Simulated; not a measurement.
(GaP)2/(InP)4 zinc blende (110) superlattice on InP, space group Pmn2_1.

```xyz
12
Lattice="4.2148 0.0000 0.0000 0.0000 5.9557 0.0000 0.0000 0.0000 12.1801" Properties=species:S:1:pos:R:3 pbc="T T T"
Ga     0.0000    -0.0380    -0.0045
P      2.1074     1.3377     0.0286
Ga     2.1074     2.9399     1.8530
P      0.0000     4.3156     1.8199
In     0.0000     0.0188     3.8312
P      2.1074     1.5549     3.8185
In     2.1074     3.0253     5.9468
P      0.0000     4.5238     5.9689
In     0.0000     0.0475     8.0819
P      2.1074     1.5459     8.0597
In     2.1074     2.9967    10.1974
P      0.0000     4.5328    10.2101
```

These are PBE (plane waves to 420 eV, PAW) values and carry that method's errors. No spin–orbit coupling; PBE gaps are too small against experiment. Its k-point mesh 6×4×2, Fermi–Dirac width 0.01 eV.

Task: List the levels next to the gap at Γ of this cell's own (folded) zone, from the top of the valence band (the table ends after a fixed count of bands, which can cut a degenerate set).

Result: 
| band | E − E_v (eV) |
|---|---|
| v4 | -0.491 |
| v3 | -0.248 |
| v2 | -0.163 |
| v1 | 0.000 |
| c1 | 0.301 |
| c2 | 1.398 |
| c3 | 1.950 |
| c4 | 2.149 |
